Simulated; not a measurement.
System: Li₃Bi (Fm-3m, No. 225, 4 atoms in the cell; start mp-23222). Method: r²SCAN+SOC (PAW).

Numerical settings: plane-wave cutoff 560 eV, 10×10×10 k mesh, Fermi–Dirac smearing 0.01 eV, PAW data made under PBE.

Cell (relaxed with PBEsol):

```cif
data_Bi4Li12
_chemical_formula_sum 'Li12 Bi4'
_space_group_name_H-M_alt 'Fm-3m'
_space_group_IT_number 225
_space_group_name_Hall '-F 4 2 3'
_cell_length_a 6.65274
_cell_length_b 6.65274
_cell_length_c 6.65274
_cell_angle_alpha 90.000
_cell_angle_beta 90.000
_cell_angle_gamma 90.000
loop_
_atom_site_label
_atom_site_type_symbol
_atom_site_symmetry_multiplicity
_atom_site_Wyckoff_symbol
_atom_site_fract_x
_atom_site_fract_y
_atom_site_fract_z
_atom_site_occupancy
Li1 Li 8 c 0.25000 0.25000 0.25000 1
Li2 Li 4 b 0.50000 0.50000 0.50000 1
Bi1 Bi 4 a 0.00000 0.00000 0.00000 1
```
(The calculation used a cell of 4 atoms; values per cell refer to that cell.)

Question: Estimate the band gap and smallest direct gap on the k points sampled that the calculation returns.

Answer: 
- band gap: 0.20 eV (indirect)
- smallest direct gap on the k points sampled: 1.13 eV

Note: cell and atoms aren't relaxed at this level (pressure 0.6 GPa).

Computing time: about 90 core-seconds (a rough figure).

A start named mp-… is a Materials Project structure, which need not be a measured phase.
